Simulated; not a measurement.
Hypothetical zinc blende PbTe: alloy series

Take PbTe in the zinc blende structure (space group F-43m, No. 216; a = 7.284 Å; a hypothetical phase, not in the database extracts checked) as the base.

The other end (x = 1) is PbSe in the zinc blende structure (space group F-43m, No. 216; a hypothetical phase, not in the database extracts checked): 40.10 Å³/atom, gap 0.79 eV; this end may not be an ambient phase.

Se replaces a fraction x of Te; each row is one arrangement (x, atoms in the cell, starting space group or random), fully relaxed.

The values are results of r2SCAN, PAW, 500 eV (without spin-orbit coupling), not measurements.

Notes on the quantities. bowing parameter b of this ordering: Eg = [1−x] Eg[0] + x Eg[1] − b x [1−x]; gap character: in this cell's own zone, which can be folded.

| change | shortest interatomic distance | bowing parameter b of this ordering | density | gap character |
|---|---|---|---|---|
| base | 3.154 Å | – | 5.75 g/cm³ | – |
| x(Se) = 0.25, 8 atoms, P-43m | 2.967 Å | 0.6 eV | 5.81 g/cm³ | indirect, X → Γ |
| x(Se) = 0.25, 8 atoms, I-42m | 2.965 Å | 0.6 eV | 5.81 g/cm³ | indirect, Γ → M |
| x(Se) = 0.333, 6 atoms, Imm2 | 2.986 Å | -0.8 eV | 7.90 g/cm³ | direct at S |
| x(Se) = 0.5, 8 atoms, P-4m2 | 2.947 Å | 2.0 eV | 6.72 g/cm³ | indirect, M → k = (0.167, 0.167, 0) in the run's primitive reciprocal basis |
| x(Se) = 0.5, 8 atoms, Pmn2_1 | 2.992 Å | -0.4 eV | 7.90 g/cm³ | direct at X |
| x(Se) = 0.667, 6 atoms, I-4m2 | 2.963 Å | 0.5 eV | 5.90 g/cm³ | indirect, P → M |

Each cell is one ordered arrangement of few atoms, which overstates ordering effects compared with a random alloy. With Pb and Te present, leaving out spin-orbit coupling can change the band edges. Stability against distortions was not tested. Under x(Se) = 0.333, 6 atoms, Imm2, x(Se) = 0.5, 8 atoms, P-4m2 and x(Se) = 0.5, 8 atoms, Pmn2_1 the cell changed shape so far that it is another structure; b there mixes the gap of that structure with those of the zinc blende ends and is no bowing of the zinc blende alloy. Labels are those of the standard path for the cell's own space group.
